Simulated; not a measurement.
SnO2 (P4_2/mnm), the program with PBEsol, rigid bands: N_c = 2.03e18 cm⁻³ at 300 K and an electron conductivity mass of 0.176 mₑ along z (a = (4.77, 0.00, 0.00) Å; b = (0.00, 4.77, 0.00) Å; c = (0.00, 0.00, 3.21) Å).

Q: For 1e16 electrons per cm³ at 300 K, place the Fermi level, estimate the Seebeck coefficient of a parabolic band with constant τ, and give mobility and conductivity for τ = 50 fs.

A: The level lies k_BT ln(N_c/n) = 0.137 eV below the conduction-band minimum. S ≈ −(k_B/e)[ln(N_c/n) + 5/2] = -673 μV/K, against -671 μV/K from the full bands (mean over directions). μ = eτ/m = 500 cm²/(V·s) and σ = neμ = 0.801 S/cm. τ is assumed, not computed.

Band transport and this doping are assumed; polarons and phonon drag are left out. Spin-orbit coupling is left out.
